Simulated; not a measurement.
A computed series for TaSi2: point defects

Start from an 18-atom supercell of TaSi2 (space group P6_222, No. 180; a = 4.803 Å, c = 6.603 Å) at its relaxed geometry.

One neutral defect a cell, atoms relaxed at fixed cell.

Method: PBE (PAW; 420 eV plane waves; without spin-orbit coupling).

| case | pressure | largest displacement of a host atom from its site in the perfect cell |
|---|---|---|
| perfect supercell | 0.0 GPa | – |
| Si interstitial (started 1.72 Å from the nearest host atom) | 13.9 GPa | 0.67 Å |
| W on a Ta site | (withheld) | (withheld) |
| Si vacancy, unshaken start | -1.3 GPa | 0.14 Å |
| Ta vacancy | -2.9 GPa | 0.15 Å |

Question: What belongs in the blanks?

Answer: 
- W on a Ta site, pressure: -2.2 GPa
- W on a Ta site, largest displacement of a host atom from its site in the perfect cell: 0.03 Å

The cell is small, so the values are those of an ordered compound at a high defect concentration; dilute-limit values will differ. The Si vacancy started from the unshaken host sites, in a cell left without symmetry (P1); the other defects started slightly shaken. All final runs are without spin polarisation. An odd electron count without spin: Ta5WSi12 and Ta5Si12.
